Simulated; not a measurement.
Spacing of the highest filled and lowest empty level at the zone centre in eight small model glasses of hand-chosen composition and density, fast-quenched (anions pushed apart in CHGNet runs), each at its PBE geometry, by PBE and by HSE06 (plane waves, PAW). The cells are the first eight to finish that balance their formal charges, show no moments and no lower geometry on charging where those were tested, and have a gap at both levels; defect levels can set the spacings, and exact exchange is cut at the cells' faces.

| cell | quench by | pressure (GPa) | levels at the gap | PBE (eV) | experiment, tabulated (eV) |
|---|---|---|---|---|---|
| Si30N41Sc | CHGNet | 0.0 | localised at both edges | 0.84 | - |
| Hf18O41Nb2 | CHGNet | 1.5 | localised at both edges | 2.74 | - |
| Al28O45Ga2 | CHGNet | 1.1 | localised at the filled edge | 3.39 | - |
| Al28O47Ta2 | CHGNet | 1.4 | localised at the filled edge | 3.63 | - |
| Si45O18N48 | CHGNet | 0.0 | localised at the filled edge | 2.58 | - |
| Hf18O39Sc2 | CHGNet | 2.6 | localised at the filled edge | 3.91 | - |
| Si45C27N24 | CHGNet | 0.0 | localised at the filled edge | 0.35 | - |
| In30O45 | CHGNet | 0.2 | localised at the filled edge | 0.48 | - |

Task: What does HSE06 give, and how does it move these values against PBE?

Result: Si30N41Sc 1.92, Hf18O41Nb2 4.21, Al28O45Ga2 5.10, Al28O47Ta2 5.29, Si45O18N48 3.89, Hf18O39Sc2 5.46, Si45C27N24 0.93, In30O45 1.91 eV. It raises them by +0.58 to +1.71 eV, +1.35 eV on average. A straight line through the eight gives HSE06 = 1.19 × PBE +0.92 eV, with a scatter of 0.22 eV.
